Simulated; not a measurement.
Amorphous Hf$_{18}$O$_{39}$Gd$_{2}$, 59 atoms at 8.91 g/cm³, one PBE-relaxed geometry, zone centre. Methods: PBE, scalar-relativistic without spin-orbit coupling; r2SCAN, scalar-relativistic without spin-orbit coupling; HSE06, scalar-relativistic without spin-orbit coupling. Plane waves to 420 eV (r2SCAN 500 eV); exact exchange is cut at the cell's faces. The two Gd moments are parallel (14 μB per cell), and no Hubbard U was used. In the spin-polarised cell the level spacing at the Fermi energy can part levels of unlike spin. At PBE the levels at both edges of the gap are localised (a band-tail state at the valence edge, an empty Gd 4f level at the upper edge), and the nearest spread-out levels lie 3.9 eV apart at the zone centre.

A CHGNet melt-quench gave the starting glass, which DFT then relaxed. O atoms were pushed apart under 1.9 Å during the dynamics, to hinder bonds among them. The hot cell started wider than the set density and was brought back towards it in steps. It is the lowest in DFT energy of 3 quenches. It is a model cell: composition and starting density were chosen by hand, and all elements were melted together. No dispersion term was used. Its density started from a set value of 8.91 and ended at 8.91 g/cm³. The quench (nominally 300 K/ps over its main leg) was far faster than any real one, so the model tends to hold more defects than a real film. Values belong to this one cell and scatter from quench to quench. The volume was held where the preparation left it and the shape relaxed, at a PBE pressure of 0.8 GPa. Stress components on the final sampling reach 0.9 GPa.

The relaxation ran on the zone centre alone. At PBE the level spacing at the Fermi energy is 2.84 eV on a 2×2×2 Γ-centred mesh, and the spacing at the zone centre alone 2.84 eV.

Q: What zone-centre spacing does r2SCAN give, roughly?

A: 4.12 eV (+1.28 eV against PBE).

Q: What zone-centre spacing does HSE06 give, roughly?

A: 5.29 eV (+2.45 eV against PBE).

The highest filled and the lowest empty state spread over these numbers of atoms (participation numbers): PBE: 4.6 and 1.1; r2SCAN: 4.4 and 16.0; HSE06: 4.3 and 15.7. PBE's spacing thus ends on an empty Gd 4f level, those of r2SCAN and HSE06 on spread-out conduction states, so the shifts against PBE compare unlike levels.
